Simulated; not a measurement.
Starting geometry of a relaxation of a model of amorphous C₁₂₈, as a machine-learned potential (CHGNet) and a short ab initio anneal left it, thermal displacements included (the thermostat lags, so the frame can be far hotter than the set 300 K). It is a model cell: composition and starting density were chosen by hand, and all elements were melted together.

```xyz
128
Lattice="10.1491 0.0000 0.0000 0.0000 10.1491 0.0000 0.0000 0.0000 10.1491" Properties=species:S:1:pos:R:3 pbc="T T T"
C      2.1773     4.8493     1.5089
C      6.4797     3.4916     4.8291
C      7.8422     9.6855     3.4033
C      0.5079     7.1249     5.4026
C      4.0988     0.2268     8.0190
C      2.6201     8.9294     1.6898
C      3.2719     2.3981     3.9696
C      4.8827     5.3551     4.8392
C      7.8825     1.7329     4.2431
C      5.3827     4.0170     5.4977
C     10.0115     5.8865     4.3737
C      3.8283     8.3140     1.0847
C      8.3243     7.2667     3.4159
C      8.2954     8.4897     2.6907
C      2.7706     4.4525     9.4013
C      3.4959     3.9028     8.3426
C      9.4015     0.7054     6.7936
C      4.9491     1.7437     2.5073
C      7.6169     9.9955     0.9673
C      9.8703     2.1653     2.4544
C      0.4777     6.4530     0.4812
C      8.2776     3.7756     8.3729
C      7.8721     8.2947     7.0504
C      5.6330     7.3666     7.4802
C     10.0125     7.9272     6.1856
C      8.8462    10.0747     5.4916
C      9.4723     3.5986     0.3691
C      6.4172     2.9448     7.2944
C      8.7536     4.5405     1.0644
C      3.6545     5.7544     6.8548
C      7.2383     6.5898     0.9762
C      5.6349     9.3031     4.3025
C      2.3089     4.1355     2.8384
C      1.9206     9.9716     0.8649
C      4.5643     7.4003     1.7397
C      4.7067     0.1437     4.5262
C      5.9581     4.8598     2.8177
C      2.9989     3.9504     0.5506
C      6.6733     0.0604     1.9518
C      0.7134     8.8006     7.4198
C      0.7589     1.7548     0.6323
C      2.4373     0.0663     9.7368
C      8.8878     5.8014     5.3271
C      0.3973     2.9022     8.4333
C      2.3894     8.6083     3.1221
C      7.4433     5.2690     1.0032
C      4.9742     5.6093     3.4604
C      0.7998     7.5606     8.2797
C      5.2352     3.5722     6.6842
C      4.1674     6.7848     2.8958
C      0.5148     4.5785     4.7732
C      0.0029     4.2007     6.1582
C      8.7700     8.5738     6.0128
C      4.2137     1.3188     3.7565
C      7.1198     2.2745     5.2955
C      8.1365     4.6678     7.3096
C      7.0332     4.1761     3.7300
C      6.0160     4.6058     9.2187
C      8.4552     0.3678     4.3228
C      2.3314     6.3982     6.9998
C      1.0006     0.4240     3.9946
C      8.0457     0.7026     8.7870
C      5.3365     4.3243     0.4402
C      4.9280     8.3506     6.6105
C      5.6086     7.9121     9.8208
C     10.0033     7.0831     9.3018
C      4.5071     9.5313     6.7808
C      2.8378     6.6747     4.7892
C      5.8471     7.3019     0.9731
C      7.9300     6.8408     4.7087
C      7.3333     0.7181     9.8682
C      3.6085     2.4438     7.8810
C      8.6514     7.3014     9.2685
C      9.0099     4.8476     2.4954
C      6.1905     1.5568     0.3218
C      4.3712     3.2530     0.5645
C      8.2843     8.8514     1.2974
C      5.0932     2.1701     9.8900
C      1.6709     5.8361     0.5011
C      6.7071     7.3248     5.3451
C      9.9983     9.8113     7.7558
C      5.9289     1.2055     1.7139
C      0.5416     0.9852     2.7778
C      8.6753     2.6848     3.4013
C      9.4859     3.6467     9.0917
C      2.2367     5.7934     9.2366
C      4.3019     8.7235     9.9842
C      2.4849     9.3529     5.3323
C      1.8222     9.3547     4.0974
C      0.1267     2.6631     1.2769
C      1.1789     1.9670     9.3716
C      1.8205     6.8393     5.7486
C      8.1093     1.3284     7.4894
C      8.2973     8.3137     8.3321
C      6.4996     9.3344     3.2235
C      3.3997     3.3097     2.8644
C      3.6910     9.6618     9.2204
C      5.6306     8.2044     5.2150
C      6.7811     3.4499     8.6830
C      3.7200     9.8515     5.5070
C      8.2774     4.0221     3.2781
C      4.5715     1.7164     8.5972
C      6.7661     6.8634     6.7650
C      1.1969     1.4725     5.1185
C      1.9458     6.7702     8.2352
C      5.7072     6.9573     8.8433
C      4.3577     2.8785     2.0893
C      3.9324     5.9967     5.5233
C      4.3705     4.5623     7.4835
C      6.2057     4.5989     1.3744
C      3.0218     7.3306     3.4622
C      7.2325     5.7333     7.5400
C      1.5013     3.9336     4.0302
C      8.9255     4.8217     6.3013
C      2.8356     1.2103     7.6265
C      0.4770     3.1102     7.0668
C      9.5718     6.6198     1.3036
C      1.5453     9.6766     6.5671
C      0.4365     1.8295     6.2986
C      8.4229     7.5536     0.5940
C      0.9687     0.6566     1.3606
C      7.1297     1.9732     6.6725
C      6.4076     5.7332     8.6864
C      2.0503     2.6124     4.5519
C      1.7498     0.8513     8.7987
C      9.2194     6.2817     2.8070
C      1.7042     0.9492     6.4446
C      9.0722     9.6098     8.7094
```

These are PBE-D3(BJ), scalar-relativistic without spin-orbit coupling (plane waves to 420 eV, PAW) values and carry that method's errors. Sampling: one k-point at (1/4, 1/4, 1/4); Fermi-Dirac width 0.05 eV; no spin polarisation. One k-point is coarse where levels lie close to the Fermi energy, as here: forces can move by some tenths of an eV/Å on a denser mesh. The cell may change its volume and shape.

Bonds are counted up to C-C 1.78 Å.

What does the relaxation do?

The energy falls by 243 meV/atom in 17 steps, and the largest force component goes from 7.94 to 0.028 eV/Å. Self-consistency was reached. The volume changes by +6.9 %, to 1117.8 Å³ (the energy change holds a step of up to some meV/atom where a fresh plane-wave basis is taken at the new cell). Stress components of up to 0.0 GPa stay. Mean coordination at one set of cut-offs (metal atoms count anions alone where O, N, F or Cl are present): C 3.06 to 3.08. A later run seeded with moments kept them and lay lower, so this end isn't the lowest state found.

How do the atoms move (Å, apart from the cell's own change and a common shift)?


```json
[
 {"atom": "C64", "dx": "0.67", "dy": "0.56", "dz": "0.10"},
 {"atom": "C24", "dx": "0.52", "dy": "0.56", "dz": "0.07"},
 {"atom": "C98", "dx": "0.51", "dy": "0.44", "dz": "0.16"},
 {"atom": "C25", "dx": "-0.13", "dy": "-0.08", "dz": "-0.64"},
 {"atom": "C90", "dx": "-0.57", "dy": "-0.23", "dz": "-0.09"},
 {"atom": "C73", "dx": "0.33", "dy": "0.33", "dz": "0.36"},
 {"atom": "C23", "dx": "0.46", "dy": "-0.29", "dz": "0.20"},
 {"atom": "C95", "dx": "0.23", "dy": "0.48", "dz": "0.15"},
 {"atom": "C103", "dx": "0.44", "dy": "0.32", "dz": "0.10"},
 {"atom": "C27", "dx": "-0.48", "dy": "-0.18", "dz": "0.06"},
 {"atom": "C109", "dx": "-0.31", "dy": "-0.16", "dz": "-0.28"},
 {"atom": "C85", "dx": "-0.38", "dy": "-0.21", "dz": "0.05"},
 {"atom": "C66", "dx": "0.26", "dy": "0.26", "dz": "0.22"},
 {"atom": "C9", "dx": "0.35", "dy": "0.01", "dz": "0.25"},
 {"atom": "C26", "dx": "0.17", "dy": "-0.04", "dz": "0.37"},
 {"atom": "C91", "dx": "-0.38", "dy": "-0.08", "dz": "-0.07"},
 {"atom": "C59", "dx": "0.07", "dy": "-0.05", "dz": "0.37"},
 {"atom": "C4", "dx": "0.02", "dy": "-0.17", "dz": "-0.34"},
 {"atom": "C3", "dx": "0.18", "dy": "-0.08", "dz": "0.32"},
 {"atom": "C105", "dx": "-0.24", "dy": "-0.27", "dz": "-0.10"},
 {"atom": "C106", "dx": "0.17", "dy": "0.30", "dz": "-0.13"},
 {"atom": "C1", "dx": "0.03", "dy": "-0.23", "dz": "-0.25"},
 {"atom": "C80", "dx": "0.28", "dy": "0.18", "dz": "0.08"},
 {"atom": "C101", "dx": "-0.09", "dy": "-0.30", "dz": "-0.12"},
 {"atom": "C30", "dx": "-0.17", "dy": "-0.20", "dz": "-0.22"},
 {"atom": "C75", "dx": "-0.20", "dy": "-0.25", "dz": "-0.08"},
 {"atom": "C53", "dx": "0.29", "dy": "0.05", "dz": "0.15"},
 {"atom": "C44", "dx": "-0.33", "dy": "-0.02", "dz": "0.03"},
 {"atom": "C41", "dx": "-0.29", "dy": "-0.10", "dz": "-0.12"},
 {"atom": "C32", "dx": "0.14", "dy": "0.29", "dz": "0.04"},
 {"atom": "C16", "dx": "-0.17", "dy": "-0.16", "dz": "-0.22"},
 {"atom": "C86", "dx": "-0.25", "dy": "-0.19", "dz": "0.01"},
 {"atom": "C57", "dx": "-0.14", "dy": "-0.18", "dz": "-0.22"},
 {"atom": "C35", "dx": "0.26", "dy": "0.15", "dz": "0.08"},
 {"atom": "C71", "dx": "-0.22", "dy": "-0.20", "dz": "0.08"},
 {"atom": "C40", "dx": "0.16", "dy": "0.16", "dz": "0.20"},
 {"atom": "C125", "dx": "0.13", "dy": "0.22", "dz": "0.16"},
 {"atom": "C94", "dx": "0.20", "dy": "0.08", "dz": "0.20"},
 {"atom": "C82", "dx": "-0.17", "dy": "-0.19", "dz": "-0.09"},
 {"atom": "C74", "dx": "-0.25", "dy": "-0.08", "dz": "-0.09"},
 {"atom": "C107", "dx": "-0.14", "dy": "-0.13", "dz": "-0.19"},
 {"atom": "C38", "dx": "0.04", "dy": "-0.03", "dz": "-0.26"},
 {"atom": "C120", "dx": "0.09", "dy": "-0.07", "dz": "0.24"},
 {"atom": "C34", "dx": "0.19", "dy": "0.08", "dz": "0.17"},
 {"atom": "C29", "dx": "-0.26", "dy": "0.02", "dz": "0.00"},
 {"atom": "C55", "dx": "0.22", "dy": "0.13", "dz": "0.05"},
 {"atom": "C6", "dx": "0.19", "dy": "0.13", "dz": "0.13"},
 {"atom": "C111", "dx": "0.23", "dy": "0.06", "dz": "0.10"},
 {"atom": "C33", "dx": "-0.11", "dy": "-0.07", "dz": "-0.22"},
 {"atom": "C99", "dx": "-0.13", "dy": "0.12", "dz": "-0.18"},
 {"atom": "C14", "dx": "0.16", "dy": "0.05", "dz": "0.18"},
 {"atom": "C117", "dx": "0.11", "dy": "0.08", "dz": "0.21"},
 {"atom": "C72", "dx": "-0.18", "dy": "-0.10", "dz": "0.14"},
 {"atom": "C96", "dx": "-0.15", "dy": "-0.16", "dz": "-0.11"},
 {"atom": "C116", "dx": "-0.21", "dy": "-0.10", "dz": "-0.07"},
 {"atom": "C43", "dx": "-0.12", "dy": "-0.02", "dz": "-0.21"},
 {"atom": "C81", "dx": "-0.01", "dy": "0.14", "dz": "0.20"},
 {"atom": "C22", "dx": "-0.23", "dy": "0.07", "dz": "-0.02"},
 {"atom": "C28", "dx": "-0.22", "dy": "0.04", "dz": "0.07"},
 {"atom": "C50", "dx": "0.23", "dy": "0.05", "dz": "0.02"},
 {"atom": "C84", "dx": "0.07", "dy": "-0.22", "dz": "0.04"},
 {"atom": "C115", "dx": "-0.23", "dy": "-0.04", "dz": "0.06"},
 {"atom": "C15", "dx": "-0.03", "dy": "-0.04", "dz": "-0.23"},
 {"atom": "C65", "dx": "-0.22", "dy": "-0.06", "dz": "0.03"},
 {"atom": "C20", "dx": "-0.13", "dy": "-0.15", "dz": "0.11"},
 {"atom": "C7", "dx": "-0.08", "dy": "-0.17", "dz": "-0.12"},
 {"atom": "C46", "dx": "-0.10", "dy": "0.17", "dz": "-0.10"},
 {"atom": "C10", "dx": "0.14", "dy": "0.10", "dz": "-0.14"},
 {"atom": "C78", "dx": "-0.09", "dy": "-0.14", "dz": "-0.15"},
 {"atom": "C110", "dx": "-0.07", "dy": "0.20", "dz": "-0.06"},
 {"atom": "C5", "dx": "-0.21", "dy": "0.00", "dz": "0.01"},
 {"atom": "C108", "dx": "-0.06", "dy": "-0.12", "dz": "-0.16"},
 {"atom": "C77", "dx": "0.07", "dy": "-0.07", "dz": "0.18"},
 {"atom": "C12", "dx": "0.06", "dy": "0.15", "dz": "0.13"},
 {"atom": "C18", "dx": "-0.13", "dy": "-0.14", "dz": "-0.08"},
 {"atom": "C67", "dx": "-0.02", "dy": "0.19", "dz": "0.07"},
 {"atom": "C60", "dx": "-0.06", "dy": "-0.14", "dz": "-0.13"},
 {"atom": "C89", "dx": "0.15", "dy": "0.12", "dz": "0.04"},
 {"atom": "C128", "dx": "-0.16", "dy": "0.11", "dz": "-0.02"},
 {"atom": "C123", "dx": "-0.11", "dy": "0.13", "dz": "-0.09"},
 {"atom": "C79", "dx": "-0.10", "dy": "-0.16", "dz": "-0.06"},
 {"atom": "C56", "dx": "-0.03", "dy": "0.19", "dz": "0.00"},
 {"atom": "C126", "dx": "0.07", "dy": "-0.18", "dz": "0.02"},
 {"atom": "C122", "dx": "0.05", "dy": "0.18", "dz": "0.06"},
 {"atom": "C88", "dx": "0.07", "dy": "-0.01", "dz": "0.18"},
 {"atom": "C45", "dx": "0.19", "dy": "0.02", "dz": "0.04"},
 {"atom": "C119", "dx": "-0.01", "dy": "-0.14", "dz": "0.12"},
 {"atom": "C52", "dx": "-0.06", "dy": "-0.13", "dz": "-0.12"},
 {"atom": "C8", "dx": "-0.02", "dy": "-0.14", "dz": "-0.12"},
 {"atom": "C118", "dx": "0.11", "dy": "-0.13", "dz": "0.07"},
 {"atom": "C102", "dx": "-0.14", "dy": "-0.11", "dz": "-0.05"},
 {"atom": "C31", "dx": "0.00", "dy": "0.18", "dz": "-0.02"},
 {"atom": "C51", "dx": "-0.02", "dy": "-0.15", "dz": "-0.10"},
 {"atom": "C113", "dx": "-0.05", "dy": "-0.15", "dz": "-0.09"},
 {"atom": "C92", "dx": "0.03", "dy": "-0.06", "dz": "-0.17"},
 {"atom": "C49", "dx": "-0.05", "dy": "0.17", "dz": "-0.05"},
 {"atom": "C36", "dx": "-0.16", "dy": "-0.04", "dz": "-0.07"},
 {"atom": "C62", "dx": "-0.14", "dy": "-0.09", "dz": "-0.02"},
 {"atom": "C121", "dx": "0.12", "dy": "0.08", "dz": "0.09"},
 {"atom": "C19", "dx": "-0.09", "dy": "-0.14", "dz": "0.05"},
 {"atom": "C114", "dx": "0.07", "dy": "0.13", "dz": "-0.06"},
 {"atom": "C61", "dx": "0.15", "dy": "0.06", "dz": "0.00"},
 {"atom": "C48", "dx": "0.11", "dy": "0.09", "dz": "0.08"},
 {"atom": "C11", "dx": "-0.03", "dy": "-0.12", "dz": "-0.10"},
 {"atom": "C21", "dx": "0.02", "dy": "0.10", "dz": "0.11"},
 {"atom": "C17", "dx": "0.04", "dy": "0.10", "dz": "0.11"},
 {"atom": "C97", "dx": "-0.14", "dy": "-0.04", "dz": "0.04"},
 {"atom": "C127", "dx": "-0.05", "dy": "-0.06", "dz": "0.12"},
 {"atom": "C112", "dx": "-0.07", "dy": "0.10", "dz": "-0.06"},
 {"atom": "C63", "dx": "0.08", "dy": "0.00", "dz": "-0.11"},
 {"atom": "C2", "dx": "0.11", "dy": "-0.01", "dz": "-0.07"},
 {"atom": "C47", "dx": "0.11", "dy": "0.01", "dz": "-0.06"},
 {"atom": "C54", "dx": "-0.01", "dy": "-0.09", "dz": "-0.08"},
 {"atom": "C42", "dx": "0.03", "dy": "0.06", "dz": "0.10"},
 {"atom": "C68", "dx": "0.09", "dy": "0.04", "dz": "-0.06"},
 {"atom": "C100", "dx": "0.06", "dy": "-0.05", "dz": "0.09"},
 {"atom": "C104", "dx": "0.09", "dy": "-0.01", "dz": "0.06"},
 {"atom": "C69", "dx": "0.04", "dy": "0.08", "dz": "-0.05"},
 {"atom": "C124", "dx": "-0.02", "dy": "-0.08", "dz": "-0.06"},
 {"atom": "C70", "dx": "-0.04", "dy": "-0.02", "dz": "-0.09"},
 {"atom": "C13", "dx": "0.07", "dy": "-0.05", "dz": "-0.04"},
 {"atom": "C39", "dx": "-0.04", "dy": "-0.01", "dz": "0.08"},
 {"atom": "C37", "dx": "0.04", "dy": "-0.03", "dz": "-0.07"},
 {"atom": "C58", "dx": "-0.05", "dy": "0.04", "dz": "-0.04"},
 {"atom": "C87", "dx": "-0.05", "dy": "-0.02", "dz": "0.04"},
 {"atom": "C76", "dx": "-0.01", "dy": "-0.03", "dz": "-0.05"},
 {"atom": "C93", "dx": "-0.03", "dy": "0.02", "dz": "0.03"},
 {"atom": "C83", "dx": "0.03", "dy": "0.00", "dz": "-0.01"}
]
```
